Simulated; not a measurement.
Structure of amorphous Si14O34H2 on silicon (001) (periodic cell): The frame is taken from a snapshot of dynamics held at 1300 K (mean kinetic temperature of the stretch 1256 K), run with the CHGNet potential and a short-range wall. O atoms were pushed apart under 1.9 Å during the dynamics, to hinder bonds among them. The film was packed at a set density and make-up, and crystal atoms are held in the hot stages. The stretch lasted under a few ps.

```xyz
90
Lattice="7.7358 0.0000 0.0000 0.0000 7.7358 0.0000 0.0000 0.0000 26.8511" Properties=species:S:1:pos:R:3 pbc="T T T"
Si     0.2279     2.5351     0.7814
Si     0.0077     6.4455     0.3693
Si     3.4335     1.2504    26.3034
Si     3.8451     6.0478     0.1011
Si     2.5291     1.9760     1.4889
Si     1.9660     5.7737     1.4644
Si     5.2775     1.8305     1.8247
Si     5.9594     6.0211     1.4551
Si     1.9339     0.0000     3.0350
Si     1.9339     3.8679     3.0350
Si     5.8018     0.0000     3.0350
Si     5.8018     3.8679     3.0350
Si     0.0000     0.0000     4.4025
Si     0.0000     3.8679     4.4025
Si     3.8679     0.0000     4.4025
Si     3.8679     3.8679     4.4025
Si     0.0000     1.9339     5.7700
Si     0.0000     5.8018     5.7700
Si     3.8679     1.9339     5.7700
Si     3.8679     5.8018     5.7700
Si     1.9339     1.9339     7.1375
Si     1.9339     5.8018     7.1375
Si     5.8018     1.9339     7.1375
Si     5.8018     5.8018     7.1375
Si     1.9339     0.0000     8.5050
Si     1.9339     3.8679     8.5050
Si     5.8018     0.0000     8.5050
Si     5.8018     3.8679     8.5050
Si     0.0000     0.0000     9.8725
Si     0.0000     3.8679     9.8725
Si     3.8679     0.0000     9.8725
Si     3.8679     3.8679     9.8725
Si     7.5806     1.9284    11.3623
Si     7.4799     5.8943    10.9913
Si     4.0221     1.6869    11.1392
Si     3.9261     5.7138    11.3489
Si     1.8602     1.3955    12.5009
Si     1.6566     5.8803    12.4335
Si     5.6735     2.4453    12.5836
Si     5.9102     5.2319    12.4482
Si     1.9427     4.1560    22.7844
Si     7.2896     3.6160    25.0362
Si     0.5948     0.8411    24.8810
Si     5.3319     7.4300    14.5473
Si     6.7071     6.7665    17.4323
Si     3.9517     6.5586    18.5168
Si     0.7253     1.2605    21.9953
Si     3.0342     5.8797    15.5571
Si     5.8451     1.8296    20.3842
Si     1.9676     6.4017    20.6584
Si     0.0948     3.8496    18.7826
Si     0.2583     4.8169    16.5449
Si     4.2783     3.9081    24.8020
Si     1.9413     3.3636    14.6497
O      3.3259     4.2350    15.2279
O      6.5223     4.8767    16.9704
O      1.9769     1.7922    14.0723
O      3.7620     6.8176    14.4506
O      0.6753     4.1585    23.8710
O      3.3283     4.2136    23.5191
O      3.6829     4.8897    25.8174
O      4.2003     2.3804    25.3032
O      1.6320     7.4144    13.0753
O      3.2745     0.2622    18.5754
O      5.8695     4.1487    24.3053
O      1.6146     2.4612    22.3322
O      5.7529     3.7197    13.5190
O      0.0377     7.5121    25.9537
O      0.6113     3.7840    15.4570
O      6.9786     1.7152    21.6144
O      3.6777     5.8990    17.1272
O      0.5437     5.8440    19.6152
O      1.5672     4.4897    13.2261
O      6.4145     1.8896     0.6238
O      5.6290     6.9394    18.6633
O      3.2294     5.7793    19.7899
O      1.6137     0.2437    20.7889
O      4.2376     7.4539    26.2128
O      0.5826     0.1801    23.2957
O      6.1831     6.4851    13.4657
O      2.0125     1.2543    25.5185
O      5.6125     1.1025    13.7563
O      1.3826     6.1980    15.8263
O      0.0415     3.8494    26.6488
O      6.0651     7.3456    15.9733
O      6.8071     3.2270    19.6774
O      1.8796     5.6270    22.1306
O      7.0555     1.9668    24.9444
H      7.4068     6.4164    19.4278
H      2.7927     0.5011    19.4661
```

Method: PBE, scalar-relativistic without spin-orbit coupling (plane waves to 420 eV, PAW). Sampling: a 2×2×1 Γ-centred mesh; Fermi-Dirac width 0.1 eV; no spin polarisation.

**Question.** What static pressure (without the ions' kinetic part) does the frame have on this sampling and cutoff?

**Answer.** 0.22 GPa

**Question.** Give the DFT forces beside those of the CHGNet potential, and the mean absolute difference of the components.

**Answer.** 
```json
[
 {"atom": "Si1", "Fx": "-1.24", "Fy": "-0.67", "Fz": "1.64", "Fx CHGNet": "-0.25", "Fy CHGNet": "-0.31", "Fz CHGNet": "0.55"},
 {"atom": "Si2", "Fx": "2.32", "Fy": "0.55", "Fz": "-0.98", "Fx CHGNet": "1.68", "Fy CHGNet": "0.44", "Fz CHGNet": "-1.05"},
 {"atom": "Si3", "Fx": "1.28", "Fy": "0.35", "Fz": "-0.37", "Fx CHGNet": "1.00", "Fy CHGNet": "0.07", "Fz CHGNet": "-0.68"},
 {"atom": "Si4", "Fx": "1.46", "Fy": "-0.18", "Fz": "1.68", "Fx CHGNet": "0.81", "Fy CHGNet": "-0.21", "Fz CHGNet": "1.02"},
 {"atom": "Si5", "Fx": "0.37", "Fy": "-0.55", "Fz": "1.48", "Fx CHGNet": "-0.08", "Fy CHGNet": "-0.27", "Fz CHGNet": "0.92"},
 {"atom": "Si6", "Fx": "-0.32", "Fy": "0.97", "Fz": "1.18", "Fx CHGNet": "0.04", "Fy CHGNet": "0.72", "Fz CHGNet": "0.96"},
 {"atom": "Si7", "Fx": "-0.72", "Fy": "1.26", "Fz": "0.74", "Fx CHGNet": "-0.02", "Fy CHGNet": "0.81", "Fz CHGNet": "0.15"},
 {"atom": "Si8", "Fx": "-3.36", "Fy": "-1.87", "Fz": "1.55", "Fx CHGNet": "-2.41", "Fy CHGNet": "-1.49", "Fz CHGNet": "1.62"},
 {"atom": "Si9", "Fx": "0.63", "Fy": "0.11", "Fz": "-1.21", "Fx CHGNet": "0.47", "Fy CHGNet": "-0.02", "Fz CHGNet": "-0.81"},
 {"atom": "Si10", "Fx": "0.37", "Fy": "0.03", "Fz": "-1.20", "Fx CHGNet": "0.35", "Fy CHGNet": "0.14", "Fz CHGNet": "-0.54"},
 {"atom": "Si11", "Fx": "-0.05", "Fy": "-0.27", "Fz": "0.95", "Fx CHGNet": "-0.08", "Fy CHGNet": "-0.25", "Fz CHGNet": "0.32"},
 {"atom": "Si12", "Fx": "0.32", "Fy": "0.32", "Fz": "-0.61", "Fx CHGNet": "-0.12", "Fy CHGNet": "0.59", "Fz CHGNet": "-0.54"},
 {"atom": "Si13", "Fx": "-0.05", "Fy": "0.12", "Fz": "-0.32", "Fx CHGNet": "0.07", "Fy CHGNet": "0.16", "Fz CHGNet": "-0.09"},
 {"atom": "Si14", "Fx": "-0.14", "Fy": "0.00", "Fz": "-0.17", "Fx CHGNet": "-0.06", "Fy CHGNet": "-0.10", "Fz CHGNet": "-0.14"},
 {"atom": "Si15", "Fx": "-0.02", "Fy": "-0.45", "Fz": "0.03", "Fx CHGNet": "-0.11", "Fy CHGNet": "-0.18", "Fz CHGNet": "0.05"},
 {"atom": "Si16", "Fx": "0.04", "Fy": "0.65", "Fz": "0.05", "Fx CHGNet": "0.02", "Fy CHGNet": "0.18", "Fz CHGNet": "0.04"},
 {"atom": "Si17", "Fx": "0.02", "Fy": "-0.08", "Fz": "0.01", "Fx CHGNet": "0.00", "Fy CHGNet": "0.00", "Fz CHGNet": "-0.05"},
 {"atom": "Si18", "Fx": "0.24", "Fy": "0.03", "Fz": "0.09", "Fx CHGNet": "0.00", "Fy CHGNet": "0.00", "Fz CHGNet": "-0.06"},
 {"atom": "Si19", "Fx": "0.07", "Fy": "-0.16", "Fz": "-0.09", "Fx CHGNet": "0.00", "Fy CHGNet": "0.02", "Fz CHGNet": "-0.01"},
 {"atom": "Si20", "Fx": "-0.15", "Fy": "0.09", "Fz": "0.14", "Fx CHGNet": "0.00", "Fy CHGNet": "-0.02", "Fz CHGNet": "-0.03"},
 {"atom": "Si21", "Fx": "-0.03", "Fy": "0.20", "Fz": "0.01", "Fx CHGNet": "0.01", "Fy CHGNet": "0.00", "Fz CHGNet": "0.03"},
 {"atom": "Si22", "Fx": "0.04", "Fy": "-0.12", "Fz": "0.04", "Fx CHGNet": "0.00", "Fy CHGNet": "0.00", "Fz CHGNet": "0.03"},
 {"atom": "Si23", "Fx": "-0.09", "Fy": "0.10", "Fz": "-0.05", "Fx CHGNet": "-0.01", "Fy CHGNet": "0.02", "Fz CHGNet": "0.00"},
 {"atom": "Si24", "Fx": "-0.06", "Fy": "0.01", "Fz": "0.00", "Fx CHGNet": "0.00", "Fy CHGNet": "-0.01", "Fz CHGNet": "0.00"},
 {"atom": "Si25", "Fx": "0.06", "Fy": "-0.04", "Fz": "0.13", "Fx CHGNet": "0.01", "Fy CHGNet": "0.02", "Fz CHGNet": "-0.04"},
 {"atom": "Si26", "Fx": "0.01", "Fy": "-0.05", "Fz": "0.03", "Fx CHGNet": "0.03", "Fy CHGNet": "-0.02", "Fz CHGNet": "0.05"},
 {"atom": "Si27", "Fx": "0.05", "Fy": "0.12", "Fz": "-0.36", "Fx CHGNet": "0.02", "Fy CHGNet": "0.03", "Fz CHGNet": "-0.15"},
 {"atom": "Si28", "Fx": "0.07", "Fy": "-0.26", "Fz": "-0.06", "Fx CHGNet": "-0.04", "Fy CHGNet": "-0.04", "Fz CHGNet": "-0.07"},
 {"atom": "Si29", "Fx": "-0.80", "Fy": "2.15", "Fz": "-0.95", "Fx CHGNet": "-0.20", "Fy CHGNet": "1.48", "Fz CHGNet": "-0.70"},
 {"atom": "Si30", "Fx": "0.18", "Fy": "-0.43", "Fz": "-0.39", "Fx CHGNet": "0.01", "Fy CHGNet": "-0.35", "Fz CHGNet": "-0.13"},
 {"atom": "Si31", "Fx": "0.71", "Fy": "-3.21", "Fz": "-1.33", "Fx CHGNet": "0.13", "Fy CHGNet": "-2.67", "Fz CHGNet": "-1.42"},
 {"atom": "Si32", "Fx": "-0.22", "Fy": "-0.78", "Fz": "0.03", "Fx CHGNet": "-0.07", "Fy CHGNet": "-0.43", "Fz CHGNet": "0.12"},
 {"atom": "Si33", "Fx": "0.94", "Fy": "0.45", "Fz": "-0.82", "Fx CHGNet": "0.68", "Fy CHGNet": "0.03", "Fz CHGNet": "-0.45"},
 {"atom": "Si34", "Fx": "1.87", "Fy": "-2.59", "Fz": "0.64", "Fx CHGNet": "0.81", "Fy CHGNet": "-1.61", "Fz CHGNet": "0.53"},
 {"atom": "Si35", "Fx": "-1.77", "Fy": "3.92", "Fz": "1.81", "Fx CHGNet": "-1.26", "Fy CHGNet": "3.05", "Fz CHGNet": "1.83"},
 {"atom": "Si36", "Fx": "-1.63", "Fy": "0.12", "Fz": "-0.62", "Fx CHGNet": "-0.87", "Fy CHGNet": "0.13", "Fz CHGNet": "-0.43"},
 {"atom": "Si37", "Fx": "0.16", "Fy": "-3.06", "Fz": "-0.91", "Fx CHGNet": "-0.06", "Fy CHGNet": "-2.29", "Fz CHGNet": "-0.05"},
 {"atom": "Si38", "Fx": "0.74", "Fy": "1.16", "Fz": "-1.74", "Fx CHGNet": "0.55", "Fy CHGNet": "0.56", "Fz CHGNet": "-0.54"},
 {"atom": "Si39", "Fx": "0.11", "Fy": "-5.27", "Fz": "1.15", "Fx CHGNet": "0.49", "Fy CHGNet": "-3.56", "Fz CHGNet": "1.01"},
 {"atom": "Si40", "Fx": "-1.28", "Fy": "0.09", "Fz": "2.05", "Fx CHGNet": "-0.73", "Fy CHGNet": "-0.57", "Fz CHGNet": "1.70"},
 {"atom": "Si41", "Fx": "-2.85", "Fy": "-2.39", "Fz": "2.42", "Fx CHGNet": "-2.77", "Fy CHGNet": "-2.24", "Fz CHGNet": "1.97"},
 {"atom": "Si42", "Fx": "0.21", "Fy": "-0.30", "Fz": "-2.58", "Fx CHGNet": "0.52", "Fy CHGNet": "-0.04", "Fz CHGNet": "-2.21"},
 {"atom": "Si43", "Fx": "-1.76", "Fy": "-0.43", "Fz": "-1.20", "Fx CHGNet": "-2.06", "Fy CHGNet": "-0.40", "Fz CHGNet": "-0.72"},
 {"atom": "Si44", "Fx": "1.23", "Fy": "0.36", "Fz": "-2.45", "Fx CHGNet": "0.75", "Fy CHGNet": "0.40", "Fz CHGNet": "-1.66"},
 {"atom": "Si45", "Fx": "0.62", "Fy": "0.69", "Fz": "-1.87", "Fx CHGNet": "0.22", "Fy CHGNet": "-0.18", "Fz CHGNet": "-1.45"},
 {"atom": "Si46", "Fx": "1.21", "Fy": "1.18", "Fz": "0.59", "Fx CHGNet": "1.34", "Fy CHGNet": "0.59", "Fz CHGNet": "0.77"},
 {"atom": "Si47", "Fx": "0.00", "Fy": "-4.34", "Fz": "0.11", "Fx CHGNet": "-0.58", "Fy CHGNet": "-3.51", "Fz CHGNet": "0.07"},
 {"atom": "Si48", "Fx": "-1.80", "Fy": "-1.28", "Fz": "2.28", "Fx CHGNet": "-1.53", "Fy CHGNet": "-1.19", "Fz CHGNet": "1.77"},
 {"atom": "Si49", "Fx": "0.86", "Fy": "1.28", "Fz": "-0.02", "Fx CHGNet": "0.76", "Fy CHGNet": "1.07", "Fz CHGNet": "-0.59"},
 {"atom": "Si50", "Fx": "-2.59", "Fy": "-2.18", "Fz": "-0.85", "Fx CHGNet": "-1.48", "Fy CHGNet": "-1.58", "Fz CHGNet": "-0.16"},
 {"atom": "Si51", "Fx": "5.34", "Fy": "2.53", "Fz": "-2.28", "Fx CHGNet": "3.71", "Fy CHGNet": "2.27", "Fz CHGNet": "-2.41"},
 {"atom": "Si52", "Fx": "5.08", "Fy": "3.75", "Fz": "0.48", "Fx CHGNet": "4.44", "Fy CHGNet": "1.84", "Fz CHGNet": "0.65"},
 {"atom": "Si53", "Fx": "2.12", "Fy": "-2.22", "Fz": "-2.62", "Fx CHGNet": "1.78", "Fy CHGNet": "-1.81", "Fz CHGNet": "-2.18"},
 {"atom": "Si54", "Fx": "1.22", "Fy": "2.96", "Fz": "-3.17", "Fx CHGNet": "1.26", "Fy CHGNet": "1.92", "Fz CHGNet": "-2.42"},
 {"atom": "O55", "Fx": "-2.24", "Fy": "-1.16", "Fz": "-0.55", "Fx CHGNet": "-1.90", "Fy CHGNet": "-0.46", "Fz CHGNet": "-0.47"},
 {"atom": "O56", "Fx": "-4.50", "Fy": "0.95", "Fz": "0.64", "Fx CHGNet": "-3.17", "Fy CHGNet": "1.55", "Fz CHGNet": "0.48"},
 {"atom": "O57", "Fx": "0.52", "Fy": "3.74", "Fz": "2.82", "Fx CHGNet": "0.35", "Fy CHGNet": "2.45", "Fz CHGNet": "1.48"},
 {"atom": "O58", "Fx": "1.08", "Fy": "0.52", "Fz": "1.36", "Fx CHGNet": "1.01", "Fy CHGNet": "0.56", "Fz CHGNet": "1.08"},
 {"atom": "O59", "Fx": "-0.56", "Fy": "0.04", "Fz": "1.54", "Fx CHGNet": "-0.61", "Fy CHGNet": "0.03", "Fz CHGNet": "1.25"},
 {"atom": "O60", "Fx": "1.51", "Fy": "-0.83", "Fz": "-0.50", "Fx CHGNet": "1.49", "Fy CHGNet": "-0.72", "Fz CHGNet": "-0.34"},
 {"atom": "O61", "Fx": "-0.78", "Fy": "2.02", "Fz": "2.42", "Fx CHGNet": "-0.49", "Fy CHGNet": "1.84", "Fz CHGNet": "2.12"},
 {"atom": "O62", "Fx": "-0.06", "Fy": "-1.19", "Fz": "1.03", "Fx CHGNet": "-0.28", "Fy CHGNet": "-0.95", "Fz CHGNet": "0.91"},
 {"atom": "O63", "Fx": "-0.03", "Fy": "0.98", "Fz": "-1.47", "Fx CHGNet": "0.04", "Fy CHGNet": "0.66", "Fz CHGNet": "-1.47"},
 {"atom": "O64", "Fx": "-1.83", "Fy": "2.37", "Fz": "1.95", "Fx CHGNet": "-1.58", "Fy CHGNet": "2.32", "Fz CHGNet": "1.62"},
 {"atom": "O65", "Fx": "-0.24", "Fy": "0.39", "Fz": "1.83", "Fx CHGNet": "-0.35", "Fy CHGNet": "0.38", "Fz CHGNet": "1.36"},
 {"atom": "O66", "Fx": "3.02", "Fy": "4.53", "Fz": "-0.13", "Fx CHGNet": "2.69", "Fy CHGNet": "3.86", "Fz CHGNet": "-0.15"},
 {"atom": "O67", "Fx": "0.33", "Fy": "3.57", "Fz": "-1.29", "Fx CHGNet": "0.18", "Fy CHGNet": "2.94", "Fz CHGNet": "-1.04"},
 {"atom": "O68", "Fx": "-0.43", "Fy": "-2.08", "Fz": "0.79", "Fx CHGNet": "-0.15", "Fy CHGNet": "-1.16", "Fz CHGNet": "0.26"},
 {"atom": "O69", "Fx": "0.24", "Fy": "-3.81", "Fz": "-1.35", "Fx CHGNet": "-0.31", "Fy CHGNet": "-2.57", "Fz CHGNet": "-1.15"},
 {"atom": "O70", "Fx": "-0.89", "Fy": "-0.69", "Fz": "-0.84", "Fx CHGNet": "-0.30", "Fy CHGNet": "-0.71", "Fz CHGNet": "-0.08"},
 {"atom": "O71", "Fx": "-0.08", "Fy": "-0.62", "Fz": "-2.08", "Fx CHGNet": "-0.13", "Fy CHGNet": "-0.63", "Fz CHGNet": "-1.97"},
 {"atom": "O72", "Fx": "-0.32", "Fy": "-0.06", "Fz": "1.18", "Fx CHGNet": "-0.24", "Fy CHGNet": "0.21", "Fz CHGNet": "0.67"},
 {"atom": "O73", "Fx": "0.38", "Fy": "-2.52", "Fz": "2.27", "Fx CHGNet": "0.44", "Fy CHGNet": "-1.43", "Fz CHGNet": "1.50"},
 {"atom": "O74", "Fx": "0.87", "Fy": "-0.25", "Fz": "-0.59", "Fx CHGNet": "0.07", "Fy CHGNet": "-0.16", "Fz CHGNet": "0.40"},
 {"atom": "O75", "Fx": "-2.16", "Fy": "-1.30", "Fz": "0.77", "Fx CHGNet": "-1.35", "Fy CHGNet": "-0.94", "Fz CHGNet": "0.13"},
 {"atom": "O76", "Fx": "-0.17", "Fy": "0.16", "Fz": "1.10", "Fx CHGNet": "-0.17", "Fy CHGNet": "-0.05", "Fz CHGNet": "0.67"},
 {"atom": "O77", "Fx": "-0.57", "Fy": "1.14", "Fz": "1.35", "Fx CHGNet": "-0.62", "Fy CHGNet": "0.86", "Fz CHGNet": "1.07"},
 {"atom": "O78", "Fx": "-1.45", "Fy": "2.47", "Fz": "-0.66", "Fx CHGNet": "-1.14", "Fy CHGNet": "1.65", "Fz CHGNet": "-0.32"},
 {"atom": "O79", "Fx": "0.60", "Fy": "1.87", "Fz": "0.87", "Fx CHGNet": "0.60", "Fy CHGNet": "1.54", "Fz CHGNet": "0.66"},
 {"atom": "O80", "Fx": "-0.16", "Fy": "-0.69", "Fz": "1.13", "Fx CHGNet": "-0.16", "Fy CHGNet": "-0.75", "Fz CHGNet": "0.57"},
 {"atom": "O81", "Fx": "-1.16", "Fy": "-0.26", "Fz": "-1.91", "Fx CHGNet": "-0.21", "Fy CHGNet": "-0.08", "Fz CHGNet": "-1.17"},
 {"atom": "O82", "Fx": "-0.84", "Fy": "1.31", "Fz": "0.14", "Fx CHGNet": "-0.67", "Fy CHGNet": "1.06", "Fz CHGNet": "0.01"},
 {"atom": "O83", "Fx": "0.56", "Fy": "-1.88", "Fz": "0.36", "Fx CHGNet": "0.23", "Fy CHGNet": "-1.01", "Fz CHGNet": "0.48"},
 {"atom": "O84", "Fx": "-0.20", "Fy": "1.39", "Fz": "-2.84", "Fx CHGNet": "-0.24", "Fy CHGNet": "0.53", "Fz CHGNet": "-1.66"},
 {"atom": "O85", "Fx": "-0.56", "Fy": "0.14", "Fz": "0.89", "Fx CHGNet": "-0.60", "Fy CHGNet": "0.17", "Fz CHGNet": "0.53"},
 {"atom": "O86", "Fx": "-4.62", "Fy": "-2.38", "Fz": "2.56", "Fx CHGNet": "-3.82", "Fy CHGNet": "-2.03", "Fz CHGNet": "2.34"},
 {"atom": "O87", "Fx": "-0.14", "Fy": "0.47", "Fz": "-2.60", "Fx CHGNet": "-0.24", "Fy CHGNet": "0.60", "Fz CHGNet": "-2.44"},
 {"atom": "O88", "Fx": "2.68", "Fy": "0.01", "Fz": "-0.67", "Fx CHGNet": "2.19", "Fy CHGNet": "0.04", "Fz CHGNet": "-0.60"},
 {"atom": "H89", "Fx": "2.14", "Fy": "-0.71", "Fz": "0.66", "Fx CHGNet": "1.49", "Fy CHGNet": "-0.69", "Fz CHGNet": "0.72"},
 {"atom": "H90", "Fx": "1.01", "Fy": "-0.01", "Fz": "-2.27", "Fx CHGNet": "0.86", "Fy CHGNet": "-0.07", "Fz CHGNet": "-1.88"}
]
```
(forces in eV/Å)
Mean absolute difference 0.343 eV/Å against an r.m.s. DFT component of 1.55 eV/Å.
